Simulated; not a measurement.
We look at the energy of configuration A over configuration B. The value is E(A) − E(B).

Cell A: a slab of Si (diamond, Fd-3m) cut along (100), 70 atoms, rectangular cell of 7.74 × 15.47 Å (119.7 Å²), symmetry Pm within 0.02 Å, 9.9 Å thick under 16 Å of vacuum, in-plane vectors held at the crystal's; planes from bottom to top: H8 | Si8H8 | Si8 × 5 | Cl6, its two faces unlike (dipole correction applied); added, foreign or displaced atoms, above the top plane and below the bottom plane and within the planes: two times Si2Cl bound through Si to 2 Si at 2.35 Å; two times Si2Cl2 bound through Si to 2 Si at 2.36 Å; 12 times H bound to 1 Si at 1.50 Å; four times H bound to 1 Si at 1.51 Å; spin state with PBE: parallel moments, net moment 2.0 μB a cell, k-point mesh 3×2×1.
```yaml
crystal:
  lattice:
    - [7.73533, 0.00000, 0.00000]
    - [0.00000, 15.47067, 0.00000]
    - [0.00000, 0.00000, 25.53175]
  atoms:
    - { symbol: Si, position: [0.00014, 0.99063, 0.34978] }
    - { symbol: Si, position: [0.00027, 0.24516, 0.35018] }
    - { symbol: Si, position: [0.00014, 0.49063, 0.34978] }
    - { symbol: Si, position: [0.00027, 0.74516, 0.35018] }
    - { symbol: Si, position: [0.49986, 0.99063, 0.34978] }
    - { symbol: Si, position: [0.49973, 0.24516, 0.35018] }
    - { symbol: Si, position: [0.49986, 0.49063, 0.34978] }
    - { symbol: Si, position: [0.49973, 0.74516, 0.35018] }
    - { symbol: Si, position: [0.25000, 0.01288, 0.40019] }
    - { symbol: Si, position: [0.25000, 0.26854, 0.40038] }
    - { symbol: Si, position: [0.25000, 0.51288, 0.40019] }
    - { symbol: Si, position: [0.25000, 0.76854, 0.40038] }
    - { symbol: Si, position: [0.75000, 0.01364, 0.39990] }
    - { symbol: Si, position: [0.75000, 0.26962, 0.39988] }
    - { symbol: Si, position: [0.75000, 0.51364, 0.39990] }
    - { symbol: Si, position: [0.75000, 0.76962, 0.39988] }
    - { symbol: Si, position: [0.25000, 0.14036, 0.45002] }
    - { symbol: Si, position: [0.25000, 0.39062, 0.45694] }
    - { symbol: Si, position: [0.25000, 0.64036, 0.45002] }
    - { symbol: Si, position: [0.25000, 0.89062, 0.45694] }
    - { symbol: Si, position: [0.75000, 0.14138, 0.44947] }
    - { symbol: Si, position: [0.75000, 0.39143, 0.45670] }
    - { symbol: Si, position: [0.75000, 0.64138, 0.44947] }
    - { symbol: Si, position: [0.75000, 0.89143, 0.45670] }
    - { symbol: Si, position: [0.99970, 0.13783, 0.50174] }
    - { symbol: Si, position: [0.99983, 0.38810, 0.51144] }
    - { symbol: Si, position: [0.99970, 0.63783, 0.50174] }
    - { symbol: Si, position: [0.99983, 0.88810, 0.51144] }
    - { symbol: Si, position: [0.50030, 0.13783, 0.50174] }
    - { symbol: Si, position: [0.50017, 0.38810, 0.51144] }
    - { symbol: Si, position: [0.50030, 0.63783, 0.50174] }
    - { symbol: Si, position: [0.50017, 0.88810, 0.51144] }
    - { symbol: Si, position: [0.00031, 0.01910, 0.56022] }
    - { symbol: Si, position: [0.99945, 0.25662, 0.55991] }
    - { symbol: Si, position: [0.00031, 0.51910, 0.56022] }
    - { symbol: Si, position: [0.99945, 0.75662, 0.55991] }
    - { symbol: Si, position: [0.49969, 0.01910, 0.56022] }
    - { symbol: Si, position: [0.50055, 0.25662, 0.55991] }
    - { symbol: Si, position: [0.49969, 0.51910, 0.56022] }
    - { symbol: Si, position: [0.50055, 0.75662, 0.55991] }
    - { symbol: Si, position: [0.25000, 0.06149, 0.60562] }
    - { symbol: Si, position: [0.25000, 0.21686, 0.60698] }
    - { symbol: Si, position: [0.25000, 0.56149, 0.60562] }
    - { symbol: Si, position: [0.25000, 0.71686, 0.60698] }
    - { symbol: Si, position: [0.75000, 0.05955, 0.60735] }
    - { symbol: Si, position: [0.75000, 0.21656, 0.60742] }
    - { symbol: Si, position: [0.75000, 0.55955, 0.60735] }
    - { symbol: Si, position: [0.75000, 0.71656, 0.60742] }
    - { symbol: H, position: [0.00110, 0.03001, 0.29625] }
    - { symbol: H, position: [0.99977, 0.89494, 0.34024] }
    - { symbol: H, position: [0.00173, 0.27737, 0.29490] }
    - { symbol: H, position: [0.99933, 0.14821, 0.34533] }
    - { symbol: H, position: [0.00110, 0.53001, 0.29625] }
    - { symbol: H, position: [0.99977, 0.39494, 0.34024] }
    - { symbol: H, position: [0.00173, 0.77737, 0.29490] }
    - { symbol: H, position: [0.99933, 0.64821, 0.34533] }
    - { symbol: H, position: [0.49890, 0.03001, 0.29625] }
    - { symbol: H, position: [0.50023, 0.89494, 0.34024] }
    - { symbol: H, position: [0.49827, 0.27737, 0.29490] }
    - { symbol: H, position: [0.50067, 0.14821, 0.34533] }
    - { symbol: H, position: [0.49890, 0.53001, 0.29625] }
    - { symbol: H, position: [0.50023, 0.39494, 0.34024] }
    - { symbol: H, position: [0.49827, 0.77737, 0.29490] }
    - { symbol: H, position: [0.50067, 0.64821, 0.34533] }
    - { symbol: Cl, position: [0.25000, 0.26613, 0.68288] }
    - { symbol: Cl, position: [0.25000, 0.76613, 0.68288] }
    - { symbol: Cl, position: [0.75000, 0.01478, 0.68411] }
    - { symbol: Cl, position: [0.75000, 0.26144, 0.68403] }
    - { symbol: Cl, position: [0.75000, 0.51478, 0.68411] }
    - { symbol: Cl, position: [0.75000, 0.76144, 0.68403] }
```

Cell B: a slab of Si (diamond, Fd-3m) cut along (100), 70 atoms, rectangular cell of 7.74 × 15.47 Å (119.7 Å²), symmetry Pmm2 within 0.02 Å, 9.9 Å thick under 16 Å of vacuum, in-plane vectors held at the crystal's; planes from bottom to top: H16 | Si8 × 6 | Cl6, its two faces unlike (dipole correction applied); added, foreign or displaced atoms, above the top plane and below the bottom plane: Si2 bound through Si to 2 Si at 2.32 Å; Si2Cl2 bound through Si to 2 Si at 2.37 Å; Si2Cl2 bound through Si to 2 Si at 2.35 Å; Si2Cl2 bound through Si to 2 Si at 2.36 Å; 12 times H bound to 1 Si at 1.48 Å; four times H bound to 1 Si at 1.49 Å; spin state with PBE: run without spin, k-point mesh 3×2×1.
```yaml
crystal:
  lattice:
    - [7.73533, 0.00000, 0.00000]
    - [0.00000, 15.47067, 0.00000]
    - [0.00000, 0.00000, 25.53175]
  atoms:
    - { symbol: Si, position: [0.00460, 0.99247, 0.34551] }
    - { symbol: Si, position: [0.00460, 0.25753, 0.34551] }
    - { symbol: Si, position: [0.99787, 0.49820, 0.35391] }
    - { symbol: Si, position: [0.99787, 0.75180, 0.35391] }
    - { symbol: Si, position: [0.49540, 0.99247, 0.34551] }
    - { symbol: Si, position: [0.49540, 0.25753, 0.34551] }
    - { symbol: Si, position: [0.50213, 0.49820, 0.35391] }
    - { symbol: Si, position: [0.50213, 0.75180, 0.35391] }
    - { symbol: Si, position: [0.25000, 0.99365, 0.40036] }
    - { symbol: Si, position: [0.25000, 0.25635, 0.40036] }
    - { symbol: Si, position: [0.25000, 0.49823, 0.40505] }
    - { symbol: Si, position: [0.25000, 0.75177, 0.40505] }
    - { symbol: Si, position: [0.75000, 0.98962, 0.39632] }
    - { symbol: Si, position: [0.75000, 0.26038, 0.39632] }
    - { symbol: Si, position: [0.75000, 0.50111, 0.40639] }
    - { symbol: Si, position: [0.75000, 0.74889, 0.40639] }
    - { symbol: Si, position: [0.25000, 0.12500, 0.44858] }
    - { symbol: Si, position: [0.25000, 0.37494, 0.46001] }
    - { symbol: Si, position: [0.25000, 0.62500, 0.45515] }
    - { symbol: Si, position: [0.25000, 0.87506, 0.46001] }
    - { symbol: Si, position: [0.75000, 0.12500, 0.44116] }
    - { symbol: Si, position: [0.75000, 0.37542, 0.45909] }
    - { symbol: Si, position: [0.75000, 0.62500, 0.45764] }
    - { symbol: Si, position: [0.75000, 0.87458, 0.45909] }
    - { symbol: Si, position: [0.99203, 0.12500, 0.49766] }
    - { symbol: Si, position: [0.99906, 0.37552, 0.51402] }
    - { symbol: Si, position: [0.00203, 0.62500, 0.50784] }
    - { symbol: Si, position: [0.99906, 0.87448, 0.51402] }
    - { symbol: Si, position: [0.50797, 0.12500, 0.49766] }
    - { symbol: Si, position: [0.50094, 0.37552, 0.51402] }
    - { symbol: Si, position: [0.49797, 0.62500, 0.50784] }
    - { symbol: Si, position: [0.50094, 0.87448, 0.51402] }
    - { symbol: Si, position: [0.99347, 0.00840, 0.55874] }
    - { symbol: Si, position: [0.99347, 0.24160, 0.55874] }
    - { symbol: Si, position: [0.00047, 0.50515, 0.56497] }
    - { symbol: Si, position: [0.00047, 0.74485, 0.56497] }
    - { symbol: Si, position: [0.50653, 0.00840, 0.55874] }
    - { symbol: Si, position: [0.50653, 0.24160, 0.55874] }
    - { symbol: Si, position: [0.49953, 0.50515, 0.56497] }
    - { symbol: Si, position: [0.49953, 0.74485, 0.56497] }
    - { symbol: Si, position: [0.25000, 0.05300, 0.59715] }
    - { symbol: Si, position: [0.25000, 0.19700, 0.59715] }
    - { symbol: Si, position: [0.25000, 0.54576, 0.61253] }
    - { symbol: Si, position: [0.25000, 0.70424, 0.61253] }
    - { symbol: Si, position: [0.75000, 0.04711, 0.60858] }
    - { symbol: Si, position: [0.75000, 0.20289, 0.60858] }
    - { symbol: Si, position: [0.75000, 0.54619, 0.61190] }
    - { symbol: Si, position: [0.75000, 0.70381, 0.61190] }
    - { symbol: H, position: [0.00082, 0.07786, 0.31955] }
    - { symbol: H, position: [0.02083, 0.93350, 0.29975] }
    - { symbol: H, position: [0.02083, 0.31650, 0.29975] }
    - { symbol: H, position: [0.00082, 0.17214, 0.31955] }
    - { symbol: H, position: [0.00057, 0.57018, 0.31545] }
    - { symbol: H, position: [0.98821, 0.42004, 0.32087] }
    - { symbol: H, position: [0.98821, 0.82996, 0.32087] }
    - { symbol: H, position: [0.00057, 0.67982, 0.31545] }
    - { symbol: H, position: [0.49918, 0.07786, 0.31955] }
    - { symbol: H, position: [0.47917, 0.93350, 0.29975] }
    - { symbol: H, position: [0.47917, 0.31650, 0.29975] }
    - { symbol: H, position: [0.49918, 0.17214, 0.31955] }
    - { symbol: H, position: [0.49943, 0.57018, 0.31545] }
    - { symbol: H, position: [0.51179, 0.42004, 0.32087] }
    - { symbol: H, position: [0.51179, 0.82996, 0.32087] }
    - { symbol: H, position: [0.49943, 0.67982, 0.31545] }
    - { symbol: Cl, position: [0.25000, 0.49920, 0.68883] }
    - { symbol: Cl, position: [0.25000, 0.75080, 0.68883] }
    - { symbol: Cl, position: [0.75000, 0.99939, 0.68453] }
    - { symbol: Cl, position: [0.75000, 0.25061, 0.68453] }
    - { symbol: Cl, position: [0.75000, 0.50259, 0.68878] }
    - { symbol: Cl, position: [0.75000, 0.74741, 0.68878] }
```

All numbers come from an electronic-structure code, plane waves with PAW, its PAW set soft_1, cutoff 420 eV, 500 eV for r2SCAN. The structures are at rest with PBE, within the held lattices; other levels are single points on them. HSE06 runs on coarser k-point meshes, mended by the PBE difference between the two meshes. Neutral cells; Fermi-Dirac smearing of at most 0.05 eV in the solids, energies taken to zero width. The lattices are those relaxed with PBE, so at other levels the solids can be strained, which adds to the spread. Larger cells are relaxed from a start prepared with the learned potential CHGNet, on a coarser mesh till forces fall under 0.03 eV/Å, which some starts already meet. A dispersion term (D3(BJ), or D4 for r2SCAN) was computed beside these levels and is taken off wherever the name lacks it. Space groups of crystals are read within 0.01 Å. Static lattices, no vibrational contributions. The structures are the rest points that the relaxations reached, not proven lowest. Spin states are those reached from the starting moments, not proven ground states. Values are for these cell sizes. Cell B has symmetry Pmm2 within 0.02 Å and got no random move, so less symmetric positions, which may lie lower, weren't tried. The cells differ on the hydrogen-covered bottom face too: in A all SiH2 groups are canted the same way, while in B a mirror plane forbids that and also keeps the bare Si dimer on top unbuckled. The value includes these differences and is not the energy of rearranging the Cl atoms alone.

Question: What is the computed value (PBE)?

Answer: -0.78 eV for A less B, so A lies lower.

Question: List the value at the remaining levels and say how far they part.

Answer: 
| Level | value (eV) | less PBE |
|---|---|---|
| r2SCAN | -1.04 | -0.26 |
| HSE06 | -0.96 | -0.18 |

The levels shown span 0.26 eV, from r2SCAN (-1.04) to PBE (-0.78).
